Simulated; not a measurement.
# 2 layers of GaS, started at antiparallel, shifted by (2/3,1/3) (facing atoms over hollows or bridges)

Methods: PBE+D3(BJ) (plane waves to 420 eV, PAW); PBE (plane waves to 420 eV, PAW); r2SCAN (plane waves to 500 eV, PAW); PBE+D3(BJ) with spin-orbit coupling (plane waves to 420 eV, PAW); HSE06 (plane waves to 420 eV, PAW). Geometries and values that name no level are of the first. Values not marked SOC have no spin–orbit coupling; PBE gaps are too small against experiment. Its k-point mesh 9×9×1, Fermi–Dirac width 0.01 eV. HSE06 ran on meshes of its own (9×9×1); its edges and gaps are taken over the mesh and over extra points off it, mostly where PBE has its edges. A dipole correction is on.

| Quantity | Value |
|---|---|
| gap between facing atomic planes | 3.06 Å |
| step of the vacuum level across the stack (top less bottom) | 0.00 eV |
| interaction energy of the frozen layers | -18.0 meV/Å² |
| interaction energy without the D3 term at this geometry | +4.6 meV/Å² |
| interaction energy at r2SCAN, without a dispersion term, at this geometry | -1.2 meV/Å² |
| r2SCAN gap over the mesh and listed points off it | 2.40 eV |
| spacing and interaction energy when relaxed at plain PBE (a flat surface, so the spacing is loose) | 4.3 Å and -0.5 meV/Å² |
| PBE gap over the mesh and listed points off it | 2.10 eV, indirect (lowest direct gap 2.17 eV) |
| valence and conduction edges under the vacuum level of the lower face | 5.93 and 3.83 eV |
| HSE06 gap at the same geometry | 2.85 eV |
| PBE+SOC gap at the same geometry | 2.10 eV |

```yaml
crystal:
  lattice:
    - [3.59134, 0.00000, 0.00000]
    - [-1.79567, 3.11019, 0.00000]
    - [0.00000, 0.00000, 30.38000]
  atoms:
    - { symbol: S, position: [0.66667, 0.33333, 0.29726] }
    - { symbol: Ga, position: [0.33333, 0.66667, 0.33321] }
    - { symbol: Ga, position: [0.33333, 0.66667, 0.41381] }
    - { symbol: S, position: [0.66667, 0.33333, 0.44961] }
    - { symbol: S, position: [0.00000, 0.00000, 0.55039] }
    - { symbol: Ga, position: [0.33333, 0.66667, 0.58619] }
    - { symbol: Ga, position: [0.33333, 0.66667, 0.66679] }
    - { symbol: S, position: [0.00000, 0.00000, 0.70274] }
```
